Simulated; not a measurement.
MgS: response to strain

Base system: MgS in the rock salt structure (space group Fm-3m, No. 225; a = 5.2296 Å). Axes: x, y, z lie along the cube axes.

Strains are applied to the cell and any free atomic positions relax; under biaxial strain the out-of-plane vector relaxes too.

Levels (PAW, earlier PAW set): PBE (420 eV, without spin-orbit coupling); r2SCAN (500 eV, no spin-orbit coupling).

The base cell above is that of PBE; each level relaxes its own structures.

Notes on the quantities. pressure: mean of the normal stresses, compression positive.

```tsv
case	pressure, PBE	pressure, r2SCAN
biaxial strain −4.72 %, plane normal [001], relaxed out of plane	66.9 kbar	72.8 kbar
biaxial strain −4.53 %, plane normal [001], relaxed out of plane	63.4 kbar	69.0 kbar
biaxial strain −2.20 %, plane normal [001], relaxed out of plane	26.4 kbar	28.8 kbar
biaxial strain +3.66 %, plane normal [001], relaxed out of plane	-29.7 kbar	-32.7 kbar
isotropic strain −4.33 %	128.7 kbar	138.4 kbar
isotropic strain +2.22 %	-42.5 kbar	-46.0 kbar
uniaxial strain ε_yy = −1.25 %	9.8 kbar	10.6 kbar
uniaxial strain ε_zz = +1.04 %	-7.3 kbar	-7.9 kbar
tensor shear ε_xz = +0.49 %	0.1 kbar	0.0 kbar
strain tensor (xx, yy, zz, yz, xz, xy) = (−0.22, +2.03, +1.34, +0.73, +0.17, −0.10) %	-21.0 kbar	-22.8 kbar
tensor shear ε_xy = +2.92 %	0.7 kbar	0.7 kbar
```

The two levels differ by at most about 9.7 kbar. They put the cases in the same order.

Stability against distortions was not tested.
